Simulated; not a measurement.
Cell and atoms of molten Al$_{28}$O$_{45}$Y$_{2}$: The frame is taken from the liquid, at a set temperature of 3000 K (mean kinetic temperature of the stretch 2985 K), run with the CHGNet potential and a short-range wall. O atoms were pushed apart under 1.9 Å during the dynamics, to hinder bonds among them. The volume is set by the preparation, not predicted. It is a model cell: composition and starting density were chosen by hand, and all elements were melted together. The stretch lasted under a few ps.

```
Al28Y2O45
1.0
    9.42885     0.00000     0.00000
    0.00000     9.42885     0.00000
    0.00000     0.00000     9.42885
Al O Y
28 45 2
Direct
  0.99707   0.64743   0.12612
  0.71814   0.73232   0.74547
  0.55462   0.28191   0.01966
  0.75292   0.09776   0.73755
  0.25888   0.84362   0.65539
  0.40703   0.66824   0.16485
  0.02741   0.92947   0.78754
  0.20838   0.38656   0.64902
  0.44993   0.85795   0.47959
  0.24489   0.41569   0.16535
  0.01037   0.18952   0.19445
  0.43023   0.03183   0.16694
  0.67921   0.12314   0.43268
  0.21541   0.83559   0.02269
  0.70988   0.57033   0.05066
  0.96861   0.54437   0.82343
  0.66272   0.78928   0.25230
  0.85919   0.62834   0.45069
  0.05513   0.43967   0.38378
  0.75262   0.33087   0.24788
  0.59996   0.56168   0.47228
  0.13544   0.84905   0.33734
  0.00679   0.03129   0.47044
  0.51590   0.32123   0.68605
  0.76499   0.00541   0.01040
  0.34048   0.60384   0.46258
  0.50589   0.97110   0.84454
  0.87069   0.32152   0.60693
  0.58304   0.67103   0.13454
  0.98091   0.75558   0.74733
  0.94446   0.20757   0.75029
  0.09226   0.08597   0.32280
  0.94069   0.35332   0.26667
  0.71754   0.71295   0.57676
  0.65789   0.19924   0.62279
  0.20433   0.56446   0.59861
  0.54559   0.19182   0.28751
  0.42697   0.44847   0.06979
  0.66739   0.92518   0.74848
  0.26441   0.80875   0.46012
  0.71598   0.61253   0.31369
  0.86583   0.95667   0.86419
  0.09186   0.83041   0.14756
  0.23809   0.42633   0.33970
  0.35030   0.98901   0.97662
  0.90602   0.54585   0.00752
  0.47147   0.42333   0.53466
  0.12080   0.27823   0.10842
  0.45010   0.66420   0.61383
  0.81386   0.13749   0.16599
  0.32556   0.26529   0.69528
  0.80202   0.76245   0.14777
  0.07229   0.33279   0.54418
  0.70644   0.38611   0.08037
  0.13383   0.97638   0.61669
  0.08587   0.98362   0.95222
  0.46400   0.64108   0.34577
  0.62145   0.92833   0.42694
  0.85359   0.48538   0.69456
  0.98971   0.82583   0.41298
  0.41793   0.94719   0.68129
  0.61106   0.94523   0.12019
  0.20638   0.57894   0.05566
  0.23218   0.76753   0.83515
  0.31307   0.89047   0.21611
  0.51925   0.37483   0.85569
  0.61706   0.10224   0.91256
  0.64594   0.63615   0.87296
  0.99477   0.60353   0.33290
  0.79475   0.41850   0.46295
  0.38049   0.19465   0.07602
  0.85443   0.12169   0.50431
  0.11017   0.43926   0.84120
  0.38880   0.58687   0.86860
  0.21944   0.21026   0.91778
```

Level of theory: PBE, scalar-relativistic without spin-orbit coupling (plane waves to 420 eV, PAW). Sampling: the zone centre alone; Fermi-Dirac width 0.1 eV; no spin polarisation.

Task: What static pressure (without the ions' kinetic part) does the frame have on this sampling and cutoff?

Result: 50.9 kbar

Task: Give the DFT forces beside those of the CHGNet potential, and the mean absolute difference of the components.

Result: 
| atom | Fx | Fy | Fz | Fx CHGNet | Fy CHGNet | Fz CHGNet |
|---|---|---|---|---|---|---|
| Al1 | -0.71 | 3.40 | 2.36 | -0.21 | 3.10 | 2.41 |
| Al2 | 2.30 | 2.88 | 1.78 | 2.33 | 2.91 | 1.90 |
| Al3 | -2.22 | 0.85 | -0.09 | -2.19 | 0.75 | 0.06 |
| Al4 | 3.73 | -1.76 | 2.78 | 3.62 | -2.16 | 2.86 |
| Al5 | -0.76 | -1.17 | 2.30 | -0.73 | -1.01 | 2.13 |
| Al6 | -0.50 | -1.60 | 0.20 | -0.06 | -1.14 | 0.04 |
| Al7 | 0.23 | -0.19 | -0.32 | 0.69 | -0.58 | -0.29 |
| Al8 | -2.83 | 2.34 | 0.53 | -2.79 | 2.68 | 0.65 |
| Al9 | 3.00 | 0.33 | 2.49 | 2.61 | 0.11 | 2.24 |
| Al10 | 2.25 | -1.28 | -4.37 | 1.77 | -1.01 | -4.67 |
| Al11 | -5.38 | -2.87 | 2.65 | -5.56 | -2.79 | 3.04 |
| Al12 | 2.03 | 1.05 | -2.28 | 1.71 | 0.67 | -1.59 |
| Al13 | -2.28 | -1.47 | -0.76 | -2.42 | -1.38 | -1.13 |
| Al14 | 0.92 | 4.00 | -3.82 | 0.98 | 3.62 | -3.22 |
| Al15 | 1.95 | 2.38 | -1.84 | 1.25 | 2.27 | -1.11 |
| Al16 | -0.33 | 2.15 | -0.57 | -0.32 | 1.98 | -0.83 |
| Al17 | 0.75 | 2.62 | -0.30 | -0.38 | 2.16 | -0.20 |
| Al18 | -1.71 | 2.15 | 1.30 | -1.59 | 1.42 | 1.02 |
| Al19 | 0.95 | -2.36 | 1.87 | 0.61 | -1.77 | 1.66 |
| Al20 | 1.50 | -1.18 | 0.81 | 0.87 | -1.00 | 0.61 |
| Al21 | 0.99 | -0.44 | 1.45 | 0.58 | -0.19 | 0.79 |
| Al22 | 3.15 | 1.78 | -6.39 | 3.62 | 1.30 | -6.00 |
| Al23 | 0.53 | -1.88 | 2.05 | 0.54 | -2.03 | 2.01 |
| Al24 | -1.80 | -1.06 | -2.43 | -1.77 | -0.62 | -2.12 |
| Al25 | -0.56 | -0.38 | 3.77 | -0.23 | -0.47 | 3.24 |
| Al26 | -4.94 | -3.96 | 5.86 | -4.81 | -3.51 | 4.95 |
| Al27 | -1.85 | -0.69 | 0.19 | -1.87 | -0.81 | 0.29 |
| Al28 | 2.96 | -0.72 | 1.27 | 2.89 | -0.54 | 1.01 |
| O29 | -4.28 | 0.29 | -2.82 | -3.95 | 0.16 | -2.67 |
| O30 | -1.83 | -3.24 | 0.33 | -2.17 | -3.17 | 0.21 |
| O31 | -3.49 | -1.43 | -0.25 | -3.25 | -1.74 | 0.00 |
| O32 | 1.04 | -1.25 | -0.26 | 0.70 | -1.18 | -0.23 |
| O33 | -0.36 | -1.27 | -0.38 | -0.19 | -1.25 | -0.22 |
| O34 | 0.91 | -3.27 | -6.48 | 0.84 | -3.08 | -6.10 |
| O35 | -2.84 | 1.96 | -0.79 | -2.81 | 1.98 | -0.92 |
| O36 | 1.00 | 0.76 | -1.40 | 1.00 | 0.58 | -1.29 |
| O37 | 2.79 | 0.01 | 1.71 | 2.81 | -0.23 | 1.84 |
| O38 | -1.84 | 1.61 | 1.98 | -1.65 | 1.61 | 2.27 |
| O39 | -1.41 | -2.15 | -0.80 | -0.95 | -1.56 | -0.80 |
| O40 | 2.69 | -1.03 | 1.35 | 2.33 | -0.98 | 1.30 |
| O41 | 0.18 | -1.20 | 4.48 | 0.43 | -1.41 | 4.75 |
| O42 | -2.71 | 2.10 | 1.25 | -3.17 | 2.23 | 1.21 |
| O43 | -3.14 | -4.16 | 2.44 | -2.95 | -4.06 | 2.50 |
| O44 | 0.46 | 2.04 | 1.38 | 0.43 | 1.59 | 1.51 |
| O45 | 2.14 | -3.08 | -1.91 | 1.96 | -2.50 | -2.06 |
| O46 | -0.50 | 0.31 | -1.16 | -0.55 | 0.29 | -1.16 |
| O47 | 2.18 | 0.97 | -1.08 | 2.20 | 0.77 | -1.03 |
| O48 | 4.78 | 3.46 | -3.39 | 5.01 | 3.62 | -3.48 |
| O49 | 0.31 | 2.89 | -1.22 | 0.67 | 2.92 | -1.25 |
| O50 | 1.70 | -0.15 | -0.79 | 1.77 | 0.06 | -0.54 |
| O51 | 1.74 | -1.72 | 1.59 | 1.91 | -1.83 | 1.60 |
| O52 | 5.63 | 0.15 | -3.13 | 5.53 | 0.36 | -3.01 |
| O53 | -2.88 | -0.26 | -2.20 | -2.79 | -0.39 | -2.17 |
| O54 | -1.49 | -0.59 | 0.12 | -1.43 | -0.66 | -0.09 |
| O55 | -2.30 | 0.85 | 1.36 | -2.35 | 1.00 | 1.18 |
| O56 | 2.74 | 1.90 | 0.05 | 2.54 | 2.01 | -0.16 |
| O57 | -0.21 | 1.77 | -1.16 | 0.59 | 1.59 | -0.62 |
| O58 | -1.64 | -0.49 | -1.38 | -1.14 | -0.27 | -1.19 |
| O59 | -0.27 | 0.83 | 0.66 | -0.46 | 1.11 | 0.64 |
| O60 | -5.78 | 2.50 | 4.31 | -5.55 | 2.41 | 3.98 |
| O61 | -1.45 | -0.72 | -2.60 | -1.38 | -0.65 | -2.54 |
| O62 | -1.57 | -0.22 | 1.02 | -1.44 | -0.42 | 0.96 |
| O63 | -0.43 | 1.89 | 2.41 | -0.43 | 1.84 | 2.55 |
| O64 | 1.37 | -0.14 | 0.12 | 1.36 | 0.05 | 0.08 |
| O65 | 2.33 | -1.29 | 1.27 | 1.80 | -1.38 | 0.88 |
| O66 | 0.91 | -0.20 | -0.22 | 0.91 | -0.50 | -0.37 |
| O67 | 1.63 | 3.76 | 0.45 | 1.67 | 3.75 | 0.22 |
| O68 | -1.19 | -0.87 | 1.82 | -1.02 | -0.83 | 1.69 |
| O69 | 2.18 | -0.82 | -2.15 | 2.07 | -0.68 | -2.28 |
| O70 | -2.29 | 0.07 | -1.37 | -1.96 | 0.22 | -1.11 |
| O71 | 1.94 | 1.76 | 1.27 | 1.70 | 1.60 | 0.93 |
| O72 | -0.93 | -0.04 | -0.79 | -0.78 | 0.10 | -0.67 |
| O73 | 4.21 | -2.26 | -1.29 | 4.04 | -2.12 | -1.23 |
| Y74 | -0.03 | -1.11 | -1.17 | 0.31 | -1.08 | -1.29 |
| Y75 | -1.38 | -1.84 | -1.70 | -1.30 | -1.85 | -1.54 |
(forces in eV/Å)
Mean absolute difference 0.211 eV/Å against an r.m.s. DFT component of 2.16 eV/Å.
